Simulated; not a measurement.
# Generalised stacking-fault line: Ba (bcc), {112} plane, cut in the gap of 2.05 Å, slip along 1/2<111>

All values below come from PBE (plane waves to 420 eV, PAW).

One fault in a tilted periodic cell of 12 layers (24.598 Å high, held); atoms relax along the normal alone, which with the held height raises the peaks somewhat. Slip vector 4.348 Å long. k-points: Γ-centred 9×6×2 mesh; occupations: Fermi-Dirac, 0.10 eV; spin polarisation not allowed. Spin-orbit coupling is left out.

| fraction of slip | γ (mJ/m²) |
|---|---|
| 0.000 | 0 |
| 0.083 | 10 |
| 0.167 | 35 |
| 0.250 | 68 |
| 0.333 | 99 |
| 0.417 | 123 |
| 0.500 | 135 |
| 0.583 | 133 |
| 0.667 | 114 |
| 0.750 | 80 |
| 0.833 | 41 |
| 0.917 | 11 |

```yaml
highest_fault_energy_on_the_line: 135 mJ/m² at 0.50 of the slip
inner minima (faults that can rest on this line): none on the points computed
steepest rise (ideal shear stress of rigid slip, from neighbouring points): 0.90 GPa
pressure_of_the_held_cell_at_the_peak: 0.05 GPa
```
